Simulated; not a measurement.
A structure of GaS on GaS (facing atoms over hollows or bridges) off equilibrium:

```xyz
8
Lattice="3.5913 0.0000 0.0000 -1.7957 3.1102 0.0000 0.0000 0.0000 30.5800" Properties=species:S:1:pos:R:3 pbc="T T T"
S      1.7957     1.0367     9.0000
Ga     0.0000     2.0735    10.0900
Ga     0.0000     2.0735    12.5500
S      1.7957     1.0367    13.6400
S      1.7957     2.0735    16.9400
Ga     1.7957     0.0000    18.0300
Ga     1.7957     0.0000    20.4900
S      1.7957     2.0735    21.5800
```

Method: PBE+D3(BJ) (plane waves to 420 eV, PAW). Spin–orbit coupling is left out. Its k-point mesh 9×9×1, Fermi–Dirac width 0.01 eV. A dipole correction is on.

Question: What forces act on the atoms (eV/Å, in the order given)?

Answer: 
```csv
atom,Fx,Fy,Fz
S1,0.000,-0.002,-0.017
Ga2,0.000,-0.005,0.087
Ga3,0.000,0.009,-0.076
S4,0.000,-0.073,-0.051
S5,0.000,0.067,0.051
Ga6,0.000,0.000,0.076
Ga7,0.000,0.003,-0.088
S8,0.000,0.001,0.018
```
